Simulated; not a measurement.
A 65-atom cell of H interstitial started at a bond centre in zinc-blende GaN, charge +1, off equilibrium (a step of a relaxation). Calculation: PBE, PAW (plane waves to 420 eV). 2×2×2 shifted k-points, no spin polarisation. The relaxation began from host sites, with small random moves. Other starts of this defect can end lower.

```
65
Lattice="9.097 0.000 0.000 0.000 0.000 -9.097 0.000 9.097 0.000" Properties=species:S:1:pos:R:3 pbc="T T T"
Ga    -0.328     0.320     0.321
Ga     0.015     2.286    -2.282
Ga     2.279     2.286    -0.019
Ga     2.350     0.020    -2.354
N      1.137     3.416    -1.139
N      1.137     1.133    -3.410
N      3.410     1.133    -1.142
N      3.418     3.405    -3.422
Ga     0.000     4.552    -0.006
Ga    -0.017     6.759    -2.348
Ga     2.344     6.755     0.016
Ga     2.284     4.536    -2.290
N      1.308     7.803    -1.300
N      1.151     5.663    -3.439
N      3.434     5.664    -1.156
N      3.442     7.942    -3.443
Ga     0.003    -0.002    -4.550
Ga    -0.013     2.332    -6.767
Ga     2.282     2.273    -4.552
Ga     2.279    -0.014    -6.814
N      1.148     3.421    -5.680
N      1.139     1.167    -7.935
N      3.410     1.133    -5.692
N      3.407     3.408    -7.967
Ga    -0.001     4.544    -4.557
Ga     0.014     6.816    -6.812
Ga     2.283     6.812    -4.567
Ga     2.280     4.548    -6.825
N      1.136     7.959    -5.689
N      1.138     5.689    -7.972
N      3.418     5.678    -5.698
N      3.410     7.959    -7.969
Ga     4.547     0.000    -0.005
Ga     4.549     2.277    -2.286
Ga     6.763     2.334     0.011
Ga     6.811    -0.012    -2.282
N      5.675     3.423    -1.152
N      5.690     1.135    -3.413
N      7.927     1.170    -1.139
N      7.963     3.409    -3.411
Ga     4.550     4.543    -0.002
Ga     4.562     6.812    -2.290
Ga     6.808     6.816    -0.017
Ga     6.821     4.549    -2.284
N      5.684     7.961    -1.142
N      5.694     5.679    -3.422
N      7.965     5.693    -1.144
N      7.961     7.961    -3.410
Ga     4.554     0.001    -4.558
Ga     4.537     2.280    -6.820
Ga     6.817     2.283    -4.543
Ga     6.765     0.011    -6.768
N      5.686     3.410    -5.691
N      5.680     1.140    -7.960
N      7.954     1.141    -5.683
N      7.956     3.418    -7.960
Ga     4.551     4.545    -4.556
Ga     4.550     6.814    -6.825
Ga     6.823     6.815    -4.555
Ga     6.815     4.558    -6.819
N      5.676     7.947    -5.679
N      5.687     5.687    -7.968
N      7.963     5.686    -5.692
N      7.926     7.954    -7.933
H      0.729     8.401    -0.728
```

Problem. Which atoms (counted from 1) feel the largest forces, and how much energy is released by the end of this relaxation?

Solution. 
```tsv
atom	Fx	Fy	Fz	size (eV/Å)
N13	0.21	-0.31	-0.37	0.52
Ga1	-0.06	0.11	0.12	0.17
Ga4	-0.06	-0.08	0.13	0.16
Ga10	0.07	0.07	0.13	0.16
```
Relaxation lowers the energy by 0.014 eV.
